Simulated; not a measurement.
A computed series for AlP: thickness series

Base system: AlP in the zinc blende structure (space group F-43m, No. 216).

```yaml
crystal:
  lattice:
    - [0.00000, 2.73931, 2.73931]
    - [2.73931, 0.00000, 2.73931]
    - [2.73931, 2.73931, 0.00000]
  atoms:
    - { symbol: P, position: [0.25000, 0.25000, 0.25000] }
    - { symbol: Al, position: [0.00000, 0.00000, 0.00000] }
```

Cartesian axes are those of the cell as printed.

Free-standing slabs (2 atom(s) a layer) normal to [110] with 15 Å of vacuum; in-plane cell held at bulk.

Level of theory: r2SCAN, spin-orbit coupling left out.

Notes on the quantities. excess energy per area of both faces: slab less bulk energy over the cell's area: twice a surface energy.

```csv
variant,excess energy per area of both faces,shortest interatomic distance,gap character,band gap,smallest direct gap
base,–,2.372 Å,–,1.93 eV,3.91 eV
1 layer,–,2.171 Å,direct at U,0.67 eV,–
2 layers,1.64 J/m²,2.282 Å,"indirect, Z–U (30 % along) → X",2.66 eV,2.89 eV
3 layers,2.20 J/m²,[?],[?],0.71 eV,0.83 eV
4 layers,2.05 J/m²,2.317 Å,"indirect, Γ → k = (0.444, 0, 0) in the run's primitive reciprocal basis",1.78 eV,2.12 eV
5 layers,2.08 J/m²,2.312 Å,"indirect, Γ → X",1.39 eV,1.61 eV
6 layers,2.07 J/m²,2.313 Å,"indirect, Γ → X",1.63 eV,2.00 eV
7 layers,2.08 J/m²,2.312 Å,"indirect, Γ → X",1.42 eV,1.72 eV
```

Task: Complete the table.

Result: 
- 3 layers, shortest interatomic distance: 2.315 Å
- 3 layers, gap character: indirect, Z → X

The excess energy carries the mismatch between the slab's and the bulk's meshes. Stability against distortions was not tested. k-point labels follow each cell's own Brillouin zone.
